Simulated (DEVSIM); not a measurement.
System: Cr/Ta2O5/p-In0.53Ga0.47As capacitor, at 300 K.

| layer (left to right) | material | thickness (nm) | Na (cm⁻³) |
|---|---|---|---|
| 1 | Ta2O5 | 18.0 | - |
| 2 | In0.53Ga0.47As | 3400 | 2.8e16 |

Metal gate on the left, work function 4.5 eV. Fixed charge at the semiconductor interface 2.6e11 cm⁻² (in units of +e); no interface traps.

This is a model device: material constants are rounded textbook-type values typed into the input, and sizes, dopings and lifetimes were drawn at random. Values at 300 K.

```tsv
parameter	Ta2O5	In0.53Ga0.47As
gap (eV)	4.4	0.74
affinity (eV)	3.3	4.51
permittivity	24	13.9
Nc (cm⁻³)	-	2.1e17
Nv (cm⁻³)	-	7.7e18
```

DEVSIM, 1D Poisson equation in equilibrium, Boltzmann statistics, complete ionisation; no quantum confinement or tunnelling. Metal contacts follow the ideal Schottky-Mott rule: no Fermi-level pinning, no interface dipoles.

The Ta2O5 thickness was swept, all else fixed.

```json
[
 {"Ta2O5 thickness (μm)": "0.0072", "threshold voltage (band bending 2φF) (V)": "-0.05", "minimum of the low-frequency capacitance (μF/cm²)": "0.0806", "capacitance of the dielectric stack (μF/cm²)": "2.95", "flat-band voltage (V)": "-0.62"},
 {"Ta2O5 thickness (μm)": "0.0099", "threshold voltage (band bending 2φF) (V)": "-0.05", "minimum of the low-frequency capacitance (μF/cm²)": "0.0799", "capacitance of the dielectric stack (μF/cm²)": "2.15", "flat-band voltage (V)": "-0.62"},
 {"Ta2O5 thickness (μm)": "0.013", "threshold voltage (band bending 2φF) (V)": "-0.04", "minimum of the low-frequency capacitance (μF/cm²)": "0.0791", "capacitance of the dielectric stack (μF/cm²)": "1.63", "flat-band voltage (V)": "-0.63"},
 {"Ta2O5 thickness (μm)": "0.015", "threshold voltage (band bending 2φF) (V)": "-0.04", "minimum of the low-frequency capacitance (μF/cm²)": "0.0786", "capacitance of the dielectric stack (μF/cm²)": "1.42", "flat-band voltage (V)": "-0.63"},
 {"Ta2O5 thickness (μm)": "0.018", "threshold voltage (band bending 2φF) (V)": "-0.03", "minimum of the low-frequency capacitance (μF/cm²)": "0.0779", "capacitance of the dielectric stack (μF/cm²)": "1.18", "flat-band voltage (V)": "-0.64"},
 {"Ta2O5 thickness (μm)": "0.022", "threshold voltage (band bending 2φF) (V)": "-0.02", "minimum of the low-frequency capacitance (μF/cm²)": "0.0770", "capacitance of the dielectric stack (μF/cm²)": "0.966", "flat-band voltage (V)": "-0.65"}
]
```

From the first row to the last the threshold voltage (band bending 2φF) goes from -0.05 to -0.02. From the first row to the last the minimum of the low-frequency capacitance goes from 0.0806 to 0.0770.
